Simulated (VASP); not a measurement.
## ZnO: energy against strain

ZnO (wurtzite, P6_3mc, 11.857 Å³/atom and stress up to 0.19 GPa in the relaxed cell, c along z) under a strain ε along c (axis z), the other axes held. PBEsol in VASP (plane waves, PAW), 600 eV, 12×12×6 Γ-centred mesh, Gaussian smearing 0.05 eV; ions are relaxed, or left where forces stay under 0.02 eV/Å, within the symmetry of each cell.

Here s stands for strain and y for E less E0.

```
strain (%)  E less E0 (meV/atom)
----------  --------------------
-1.50                       2.02
-1.00                       0.95
-0.50                       0.27
0.00                        0.00
0.50                        0.14
1.00                        0.66
1.50                        1.58
3.00                           ?
```

Using a parabola, estimate the missing y at s = 3.00 from the other rows, showing the fit.

Least squares gives y = 0.004 - 0.1450·s + 0.7986·s². Residuals (row less fit): 0.002, 0.002, -0.006, -0.004, 0.009, 0.002, -0.003; standard error 0.006 (degrees of freedom: 4). Twice the quadratic coefficient over the volume, 2 × 0.7986 meV × 10⁴ × 0.1602 / 11.857 Å³, is the elastic constant C33 = 215.8 ± 0.7 GPa (± standard error of the fit, which holds the terms cut off). At the withheld row, y = 0.004 - 0.1450 × 3.0 + 0.7986 × 3.0² = 6.756 meV/atom. The calculation gives 6.69 meV/atom, 0.066 meV/atom below the prediction (1.0 % of the calculated value). The row lies outside the fitted rows, so this is an extrapolation. From the scatter of the fitted rows alone, a prediction at this place has a standard error of 0.024 meV/atom, so the miss is 2.8 times that.

A polynomial of degree 3 through the 12 other runs of the series gives 6.74 there, so a cubic term accounts for only a small part of the miss; higher terms weren't tested. Rows are the converged runs of the series near zero and its far end; series whose fitted rows scatter by over a few per cent of the range, as at a crossing or softening among them, aren't shown in this form, nor equations of state whose B0' disagrees with the runs' pressures. Most that stay on the fit to the last digits aren't either.
